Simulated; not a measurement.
A structure of Cu-slab on WC-type WC(0001), W-ended-slab (a run towards one local minimum of the spacing) (layers strained to one cell) off equilibrium:

```
CELL_PARAMETERS angstrom
      4.96623     0.00000     0.00000
     -2.48311     4.30088     0.00000
      0.00000     0.00000    35.21300
ATOMIC_POSITIONS crystal
  W  0.33333 0.33333 0.25559
  W  0.66667 0.00000 0.25559
  W  0.00000 0.66667 0.25559
  C  0.33333 0.00000 0.29591
  C  0.66667 0.66667 0.29591
  C  0.00000 0.33333 0.29591
  W  0.33333 0.33333 0.33624
  W  0.66667 0.00000 0.33624
  W  0.00000 0.66667 0.33624
  C  0.33333 0.00000 0.37657
  C  0.66667 0.66667 0.37657
  C  0.00000 0.33333 0.37657
  W  0.33333 0.33333 0.41689
  W  0.66667 0.00000 0.41689
  W  0.00000 0.66667 0.41689
  C  0.33333 0.00000 0.45722
  C  0.66667 0.66667 0.45722
  C  0.00000 0.33333 0.45722
  W  0.33333 0.33333 0.49754
  W  0.66667 0.00000 0.49754
  W  0.00000 0.66667 0.49754
  Cu 0.16667 0.33333 0.56880
  Cu 0.16667 0.83333 0.56880
  Cu 0.66667 0.33333 0.56880
  Cu 0.66667 0.83333 0.56880
  Cu 0.00000 0.00000 0.62733
  Cu 0.00000 0.50000 0.62733
  Cu 0.50000 0.00000 0.62733
  Cu 0.50000 0.50000 0.62733
  Cu 0.83333 0.16667 0.68587
  Cu 0.83333 0.66667 0.68587
  Cu 0.33333 0.16667 0.68587
  Cu 0.33333 0.66667 0.68587
  Cu 0.16667 0.33333 0.74440
  Cu 0.16667 0.83333 0.74440
  Cu 0.66667 0.33333 0.74440
  Cu 0.66667 0.83333 0.74440
```

Computed with PBE+D3(BJ) (plane waves to 420 eV, PAW). Scalar-relativistic, without spin–orbit coupling. Its k-point mesh 8×8×1, Fermi–Dirac width 0.05 eV. A dipole correction is on.

**Question.** What forces act on the atoms (eV/Å, in the order given)?

**Answer.** 
| atom | Fx | Fy | Fz |
|---|---|---|---|
| W1 | -0.001 | 0.002 | 0.832 |
| W2 | -0.001 | -0.002 | 0.832 |
| W3 | 0.002 | 0.000 | 0.832 |
| C4 | -0.002 | -0.003 | -0.752 |
| C5 | -0.001 | 0.003 | -0.752 |
| C6 | 0.003 | -0.001 | -0.752 |
| W7 | -0.005 | 0.001 | -0.240 |
| W8 | 0.002 | -0.005 | -0.240 |
| W9 | 0.003 | 0.004 | -0.240 |
| C10 | -0.004 | -0.006 | -0.015 |
| C11 | -0.003 | 0.007 | -0.015 |
| C12 | 0.008 | 0.000 | -0.015 |
| W13 | -0.009 | 0.001 | 0.207 |
| W14 | 0.003 | -0.008 | 0.207 |
| W15 | 0.005 | 0.007 | 0.207 |
| C16 | -0.039 | -0.057 | 0.647 |
| C17 | -0.030 | 0.062 | 0.647 |
| C18 | 0.069 | -0.005 | 0.647 |
| W19 | 0.507 | 0.015 | 0.054 |
| W20 | -0.266 | 0.432 | 0.054 |
| W21 | -0.241 | -0.446 | 0.054 |
| Cu22 | -0.602 | -0.001 | -0.542 |
| Cu23 | 0.300 | 0.521 | -0.542 |
| Cu24 | 0.000 | 0.000 | -0.952 |
| Cu25 | 0.301 | -0.521 | -0.542 |
| Cu26 | 0.000 | 0.000 | 0.050 |
| Cu27 | -0.037 | -0.008 | 0.047 |
| Cu28 | 0.011 | 0.036 | 0.047 |
| Cu29 | 0.026 | -0.028 | 0.047 |
| Cu30 | -0.002 | -0.008 | -0.072 |
| Cu31 | 0.008 | 0.002 | -0.072 |
| Cu32 | -0.005 | 0.006 | -0.072 |
| Cu33 | 0.000 | 0.000 | -0.090 |
| Cu34 | 0.004 | -0.002 | 0.125 |
| Cu35 | -0.004 | -0.002 | 0.125 |
| Cu36 | 0.000 | 0.000 | 0.120 |
| Cu37 | 0.000 | 0.005 | 0.125 |
